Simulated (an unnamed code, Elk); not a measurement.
An Elk input for a self-consistent single point of LaH₃ (Fm-3m, 4 atoms in the cell) (DFT, LDA (PW92), spin-orbit coupling in second variation, all-electron FP-LAPW, Elk's shipped species files, APW+lo basis with extra local orbitals):

```
tasks
  0

spinorb
  .true.

rgkmax
  7.5

gmaxvr
  14.0

nxlo
  2

lorbcnd
  .true.

lmaxi
  2

nempty
  10

stype
  0

swidth
  0.00999582

maxscl
  100

scale
  1.889726125

avec
    0.0000000000    2.8441600000    2.8441600000
    2.8441600000    0.0000000000    2.8441600000
    2.8441600000    2.8441600000    0.0000000000

sppath
  './'

atoms
  2
  'La.in'
  1
  0.0000000000  0.0000000000  0.0000000000    0.0 0.0 0.0
  'H.in'
  3
  0.5000000000  0.5000000000  0.5000000000    0.0 0.0 0.0
  0.7500000000  0.7500000000  0.7500000000    0.0 0.0 0.0
  0.2500000000  0.2500000000  0.2500000000    0.0 0.0 0.0

ngridk
  10 10 10
```

Problem. Write the same calculation as an input for the unnamed code.

Solution. One input that does it (others would too):

Unnamed-code input:
```yaml
# LaH3
crystal:
  lattice:
    - [0.00000000, 2.84416000, 2.84416000]
    - [2.84416000, 0.00000000, 2.84416000]
    - [2.84416000, 2.84416000, 0.00000000]
  atoms:
    - { symbol: La, position_ang: [0.00000000, 0.00000000, 0.00000000] }
    - { symbol: H, position_ang: [2.84416000, 2.84416000, 2.84416000] }
    - { symbol: H, position_ang: [4.26624000, 4.26624000, 4.26624000] }
    - { symbol: H, position_ang: [1.42208000, 1.42208000, 1.42208000] }
kpoints:
  mp_grid: { grid: [10, 10, 10] }
hamiltonian:
  xc: lda
  pseudopotentials: { paw: { folder: ./paw }, kind: paw_fr }
magnetization:
  noncollinear: true
  spin_orbit: true
scf:
  occupations: { method: gaussian, width: 0.272 }
output:
  forces: true
  eigenvalues: true
  stress: true
```

Basis, cutoffs, solver keys and any potentials are the target program's own. This input uses DFT, LDA (PW92) with spin-orbit coupling, plane waves, PAW files made with PBE. LDA parametrisations can differ slightly between programs. Both were run: size of the net moment 0.00 μB/atom in Elk and 0.00 in the unnamed code.

On Elk: the starting cell comes from a database of computed structures (which also holds hypothetical and non-ambient phases and stackings), without a prior relaxation at this level. Its lattice was rescaled by a random factor within 2.5 % of one. Values depend on the basis (sphere radii, cutoffs, local orbitals), which need not be converged.

On the unnamed code: the starting cell comes from a database of computed structures (which also holds hypothetical and non-ambient phases and stackings), without a prior relaxation at this level. Its lattice was rescaled by a random factor within 2.5 % of one. With a pressure of about -9 GPa the cell is away from its equilibrium volume at this level.
